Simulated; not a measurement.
Start from MnSi (space group P2_13, No. 198; ferromagnetic).

```xyz
8
Lattice="4.5603 0.0000 0.0000 0.0000 4.5603 0.0000 0.0000 0.0000 4.5603" Properties=species:S:1:pos:R:3 pbc="T T T"
Mn     0.6343     0.6343     0.6343
Mn     2.9144     1.6458     3.9260
Mn     3.9260     2.9144     1.6458
Mn     1.6458     3.9260     2.9144
Si     3.8546     3.8546     3.8546
Si     1.5745     2.9858     0.7057
Si     0.7057     1.5745     2.9858
Si     2.9858     0.7057     1.5745
```

Method: r2SCAN, without spin-orbit coupling, earlier PAW set.

One change was made to it. Results:

The largest site moment drops by 0.08 μB (2.19 μB → 2.11 μB); the magnetic state is still ferromagnetic; the volume per atom shrinks by 0.51 Å³ to 11.34 Å³.

Q: Which of these changes matches the shifts?
A. pressure 1.8 GPa
B. pressure 4.2 GPa
C. pressure 18 GPa
D. pressure 9 GPa

A: D, pressure 9 GPa. For comparison, the volume per atom in the other runs: pressure 18 GPa gives 10.89 Å³; pressure 4.2 GPa gives 11.60 Å³; pressure 1.8 GPa gives 11.74 Å³.

Other magnetic orders, which the real material may have, were not ruled out. Load acts through the strain it causes; cell and atoms are relaxed under it. Whether these cells are dynamically stable was not tested. No other phases were tried under pressure.
